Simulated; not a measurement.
# PbI2: stacking variants

Consider PbI₂ in the CdI2 type structure (space group P-3m1, No. 164).

```
CELL_PARAMETERS angstrom
      4.55992     0.00000     0.00000
     -2.27996     3.94900     0.00000
      0.00000     0.00000     7.05391
ATOMIC_POSITIONS crystal
  Pb 0.00000 0.00000 0.00000
  I  0.33333 0.66667 0.26672
  I  0.66667 0.33333 0.73328
```

Each stacking is fully relaxed; shifts [u, v] are in units of the layer's in-plane vectors (at 120° in hexagonal layers), while a₁, a₂ are such vectors taken at 60°, chosen so that a shift by (a₁+a₂)/3 puts a layer's Pb over the upper I of the layer below; for unturned layers, 2(a₁+a₂)/3 puts I directly over I.

Method: r2SCAN+rVV10, PAW, 500 eV (spin-orbit coupling left out).

Notes on the quantities. energy relative to the base: σ→0; gap character: in this cell's own zone, which can be folded.

```csv
change,layer repeat distance,energy relative to the base,band gap,gap character
base,–,0 meV/atom,2.58 eV,direct at A
"two layers a cell, second shifted by (a₁+a₂)/3, start P-3m1",15.01 Å for both layers together (two unequal spacings; other rows are per layer),+15 meV/atom,2.69 eV,"indirect, K–Γ (83 % along) → Γ"
"two layers a cell, second turned by 180° and shifted by [0, 0], start P6_3/mmc",7.92 Å,+30 meV/atom,2.68 eV,"indirect, K–Γ (75 % along) → Γ"
"one layer a cell, next layer shifted by (a₁+a₂)/3, start R-3m",7.09 Å,+1 meV/atom,2.60 eV,direct at T
"two layers a cell, second turned by 180° and shifted by (a₁+a₂)/3, start P6_3mc",7.06 Å,0 meV/atom,2.59 eV,direct at Γ
"one layer a cell, next layer shifted by [0, 0], start P-3m1",7.05 Å,0 meV/atom,2.58 eV,direct at A
"one layer a cell, next layer shifted by 2(a₁+a₂)/3, start R-3m",7.92 Å,+29 meV/atom,2.68 eV,"indirect, T–H₂ (27 % along) → T"
```

Spin-orbit coupling is missing from the scalar runs, and it is large for I and Pb. Relaxations keep the symmetry of their start, so a distortion to a lower symmetry or another phase is not found. Labels are those of the standard path for the cell's own space group.
